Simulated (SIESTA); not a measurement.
# Input and output of a self-consistent single point for a (001) slab of PbTiO3 (cut from a parent of space group no. 99; 10 atoms in the cell) (SIESTA)

Computed with SIESTA 5.4.2 with GGA PBE, numerical atomic orbitals DZP, PseudoDojo PBE standard norm-conserving potentials (rewritten from UPF to PSML).

The input file:

```
# files in the folder: Ti.psml Pb.psml O.psml (PseudoDojo PBE standard)
SystemName  PbTiO3
SystemLabel PbTiO3

NumberOfAtoms                10
NumberOfSpecies              3
%block ChemicalSpeciesLabel
  1 22 Ti
  2 82 Pb
  3 8 O
%endblock ChemicalSpeciesLabel
LatticeConstant              3.958890 Ang
%block LatticeVectors
     1.000000000    0.000000000    0.000000000
     0.000000000    1.000000000    0.000000000
     0.000000000    0.000000000    5.226161879
%endblock LatticeVectors
AtomicCoordinatesFormat      Bohr
%block AtomicCoordinatesAndAtomicSpecies
     3.740608929    3.740608929   17.447272711  1
     3.740608929    3.740608929   25.289638894  1
     0.000000000    0.000000000   13.228084240  2
     0.000000000    0.000000000   21.070450423  2
     3.740608929    3.740608929   14.106422059  3
     0.000000000    3.740608929   18.027605150  3
     3.740608929    0.000000000   18.027605150  3
     3.740608929    3.740608929   21.948788242  3
     0.000000000    3.740608929   25.869971333  3
     3.740608929    0.000000000   25.869971333  3
%endblock AtomicCoordinatesAndAtomicSpecies

XC.functional                GGA
XC.authors                   PBE
PAO.BasisSize                DZP
PAO.EnergyShift              0.01 Ry
MeshCutoff                   400 Ry
%block kgrid.MonkhorstPack
    5   0   0  0.0
    0   5   0  0.0
    0   0   1  0.0
%endblock kgrid.MonkhorstPack
OccupationFunction           MP
OccupationMPOrder            0
ElectronicTemperature        580.23 K

MaxSCFIterations             150
SCF.Mixer.Method             Pulay
SCF.Mixer.Weight             0.2
SCF.Mixer.History            8
SCF.DM.Tolerance             1.0E-04
Diag.ParallelOverK           true
WriteForces                  true
```

Output, abridged:

```
reinit: Reading from file input.fdf

reinit: System Name: PbTiO3
reinit: System Label: PbTiO3

coor:   Atomic-coordinates input format  =     Cartesian coordinates
coor:                                            (in Bohr units)

siesta: Atomic coordinates (Bohr) and species
siesta:      3.74061   3.74061  17.44727  1        1
siesta:      3.74061   3.74061  25.28964  1        2
siesta:      0.00000   0.00000  13.22808  2        3
siesta:      0.00000   0.00000  21.07045  2        4
siesta:      3.74061   3.74061  14.10642  3        5
siesta:      0.00000   3.74061  18.02761  3        6
siesta:      3.74061   0.00000  18.02761  3        7
siesta:      3.74061   3.74061  21.94879  3        8
siesta:      0.00000   3.74061  25.86997  3        9
siesta:      3.74061   0.00000  25.86997  3       10

siesta: System type = slab

initatomlists: Number of atoms, orbitals, and projectors:     10   152   166

siesta: ******************** Simulation parameters ****************************
redata: Spin configuration                          = none
redata: Time-Reversal Symmetry                      = T
redata: Number of Atomic Species                    =        3
redata: Mesh Cutoff                                 =   400.0000 Ry
redata: Net charge of the system                    =     0.0000 |e|
redata: Min. number of SCF Iter                     =        0
redata: Max. number of SCF Iter                     =      150
redata: SCF convergence failure will abort job
redata: SCF mix quantity                            = Hamiltonian
redata: Mix DM or H after convergence               =   F
redata: Recompute H after scf cycle                 =   F
redata: Mix DM in first SCF step                    =   T
redata: No kicks to SCF
redata: DM Mixing Weight for Kicks                  =     0.5000
redata: Require Harris convergence for SCF          =   F
redata: Harris energy tolerance for SCF             =     0.000100 eV
   [... lines left out ...]
diag: Used triangular part                          = Lower
diag: Absolute tolerance                            =  0.100E-15
diag: Orthogonalization factor                      =  0.100E-05
diag: Memory factor                                 =  1.0000

superc: Internal auxiliary supercell:     5 x     5 x     1  =      25
superc: Number of atoms, orbitals, and projectors:    250   3800   4150

                        Single-point calculation

superc: Internal auxiliary supercell:     5 x     5 x     1  =      25
superc: Number of atoms, orbitals, and projectors:    250   3800   4150

outcell: Unit cell vectors (Ang):
        3.958890    0.000000    0.000000
        0.000000    3.958890    0.000000
        0.000000    0.000000   20.689800

outcell: Cell vector modules (Ang)   :    3.958890    3.958890   20.689800
outcell: Cell angles (23,13,12) (deg):     90.0000     90.0000     90.0000
outcell: Cell volume (Ang**3)        :    324.2673
new_DM -- step:     1
Initializing Density Matrix...

Attempting to read DM from file... Failed...
DM filled with atomic data:

InitMesh: MESH = 48 x 48 x 250 = 576000
InitMesh: Mesh cutoff (required, used) =   400.000   403.524 Ry

stepf: Methfessel-Paxton step function
       Using Hermite-Gauss polynomials of order  0
        iscf     Eharris(eV)        E_KS(eV)     FreeEng(eV)     dDmax    Ef(eV) dHmax(eV)
   scf:    1    -9630.089664    -9697.351316    -9697.351316  1.839374 -6.277042 28.033766
   scf:    2    -9093.284282    -9545.438372    -9545.453854  1.571377 -4.203784 78.231474
   scf:    3    -9610.469530    -9721.317196    -9721.317196  1.517866 -4.998432 21.523975
   scf:    4    -9728.565009    -9725.795766    -9725.795766  0.078219 -4.374612 16.508347
   scf:    5    -9737.432613    -9733.429820    -9733.430231  0.191291 -4.346984  5.928534
   scf:    6    -9695.999812    -9723.828162    -9723.842666  0.464333 -4.409599 18.940776
   [... 37 lines left out ...]
   scf:   44    -9734.570678    -9734.570764    -9734.583310  0.000818 -4.481586  0.004910
   scf:   45    -9734.570664    -9734.570719    -9734.583306  0.000297 -4.481663  0.013013
   scf:   46    -9734.570769    -9734.570746    -9734.583311  0.000188 -4.481681  0.002090
   scf:   47    -9734.570747    -9734.570747    -9734.583311  0.000009 -4.481722  0.001619
   scf:   48    -9734.570750    -9734.570749    -9734.583311  0.000015 -4.481738  0.000686
SCF Convergence by DM+H criterion
max |DM_out - DM_in|         :     0.0000145227
max |H_out - H_in|      (eV) :     0.0006864278
SCF cycle converged after 48 iterations

Using DM_out to compute the final energy and forces

siesta: E_KS(eV) =            -9734.5707

siesta: E_KS - E_eggbox =     -9734.5707

siesta: Atomic forces (eV/Ang):
     1    0.000000    0.000000    2.200848
     2   -0.000000   -0.000000    1.756128
     3   -0.000000   -0.000000    0.992295
     4   -0.000000   -0.000000    1.981441
     5    0.000000    0.000000   -2.027621
     6   -0.000000   -0.000000   -0.817674
     7   -0.000000   -0.000000   -0.817674
     8   -0.000000   -0.000000   -2.196005
     9   -0.000000   -0.000000   -0.519387
    10   -0.000000   -0.000000   -0.519387
   Tot   -0.000000   -0.000000    0.032965
   Max    2.200848
   Res    0.887860    sqrt( Sum f_i^2 / 3N )
   Max    2.200848    constrained

Stress tensor Voigt[x,y,z,yz,xz,xy] (kbar):       45.33       45.33       -9.43       -0.00       -0.00        0.00
(Free)E + p*V (eV/cell)    -9740.0630
Target enthalpy (eV/cell)    -9734.5833

siesta: Program's energy decomposition (eV):
siesta: Ebs     =     -1735.408766
siesta: Eions   =     13200.590844
siesta: Ena     =      1607.618670
siesta: Ekin    =      4924.500948
siesta: Enl     =      -930.989062
siesta: Eso     =         0.000000
siesta: Edftu   =         0.000000
siesta: DEna    =        69.628252
siesta: DUscf   =         5.373551
siesta: DUext   =         0.000000
siesta: Ex      =     -2068.071633
siesta: Ec      =      -142.040629
siesta: Exc     =     -2210.112263
siesta: Eharris =     -9734.570750
siesta: Etot    =     -9734.570749
siesta: FreeEng =     -9734.583311

siesta: Atomic forces (eV/Ang):
siesta:      1    0.000000    0.000000    2.200848
siesta:      2   -0.000000   -0.000000    1.756128
siesta:      3   -0.000000   -0.000000    0.992295
siesta:      4   -0.000000   -0.000000    1.981441
siesta:      5    0.000000    0.000000   -2.027621
siesta:      6   -0.000000   -0.000000   -0.817674
siesta:      7   -0.000000   -0.000000   -0.817674
siesta:      8   -0.000000   -0.000000   -2.196005
siesta:      9   -0.000000   -0.000000   -0.519387
siesta:     10   -0.000000   -0.000000   -0.519387
siesta: ----------------------------------------
siesta:    Tot   -0.000000   -0.000000    0.032965

siesta: Stress tensor (static) (eV/Ang**3):
siesta:     0.028291    0.000000   -0.000000
siesta:     0.000000    0.028291   -0.000000
siesta:    -0.000000   -0.000000   -0.005886

siesta: Cell volume =        324.267305 Ang**3

siesta: Pressure (static):
siesta:                Solid            Molecule  Units
siesta:          -0.00018405         -0.00020697  Ry/Bohr**3
siesta:          -0.01689866         -0.01900267  eV/Ang**3
siesta:         -27.07463044        -30.44562967  kBar

siesta: Electric dipole (a.u.)  =   -0.000000   -0.000000   -1.394828
siesta: Electric dipole (Debye) =   -0.000000   -0.000000   -3.545298
```

The run converged in 48 iterations.

The starting cell has typed, rounded lattice constants, without a prior relaxation at this level. The slab is cut from that crystal, and its faces are unrelaxed. The crystal is the ferroelectric tetragonal phase with its polar axis along z, normal to the faces, and one face is PbO and the other TiO2. For both reasons the slab has a dipole along z. No dipole correction is set, so the energy, Fermi level and forces include the artificial field of the periodic images. Its lattice was rescaled in the plane by a random factor within 2.5 % of one. Spin polarisation is off, so a magnetic state, if there is one, cannot be reached. Values carry the incompleteness of an atom-centred basis. Forces in this geometry exceed 1 eV/Å.

Cost on one core of a shared machine: roughly 3 min.
